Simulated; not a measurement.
System: MgO₂H₂ (P-3m1, No. 164). Method: r²SCAN (PAW).

Numerical settings: plane-wave cutoff 560 eV, 12×12×8 k mesh (along the axes of the cell as run), Fermi–Dirac smearing 0.01 eV, scalar-relativistic PAW data made under PBE.

Shape and atoms are relaxed at each volume.

The direct gap at Γ against volume; x = 100 ln(V/8.011 Å³). One gap is withheld.

| V (Å³/atom) | x | gap (eV) |
|---|---|---|
| 7.691 | -4.08 | ? |
| 7.851 | -2.02 | 5.318 |
| 8.011 | 0.00 | 5.193 |
| 8.171 | 1.98 | 5.071 |
| 8.332 | 3.93 | 4.952 |

### Question
Fit a straight line to the rows shown, give the volume deformation potential and predict the withheld gap.

### Answer
Means of the 4 rows: x̄ = 0.973, ȳ = 5.1335 eV. Σ(x − x̄)(y − ȳ) = -1.2097 and Σ(x − x̄)² = 19.663, so the slope is -0.0615 eV per unit of x, and dE_g/d ln V = -6.2 eV. At x = -4.08: 5.1335 + (-0.0615) × (-4.08 − (0.973)) = 5.444 eV. The run gives 5.448 eV, 0.004 eV above the line.

Note: the bulk modulus comes from volumes at which shape and atoms were relaxed.

The program is a first-principles code.
